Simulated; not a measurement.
Given:

```
VO2
1.0
    4.25230     0.00000     0.00000
    0.00000     4.25230     0.00000
    0.00000     0.00000     2.66384
V O
2 4
Cartesian
  0.00000   0.00000   0.00000
  2.12615   2.12615   1.33192
  1.25505   1.25505   0.00000
  3.38120   0.87111   1.33192
  0.87111   3.38120   1.33192
  2.99726   2.99726   0.00000
```

Spin-polarised, with starting moments of sign V+ V+ O0 O0 O0 O0.

Level of theory: r2SCAN, PAW, cutoff 500 eV, no SOC. Γ-centred 10×10×16 mesh, Fermi–Dirac width 0.05 eV.

Question: Predict the band gap and largest site moment.

Answer: 
```json
{
  "band_gap": "zero",
  "largest_site_moment": "0.76 μB"
}
```

Other magnetic orders, which the real material may have, were not ruled out. Load acts through the strain it causes; cell and atoms are relaxed under it. Stability against distortions was not tested. Competing high-pressure phases were not computed. No Hubbard U is applied, and correlation can decide whether such a compound is a metal. The cell was made from VO2 in the rutile structure (space group P4_2/mnm, No. 136; ferromagnetic) by this change: pressure 75 GPa.
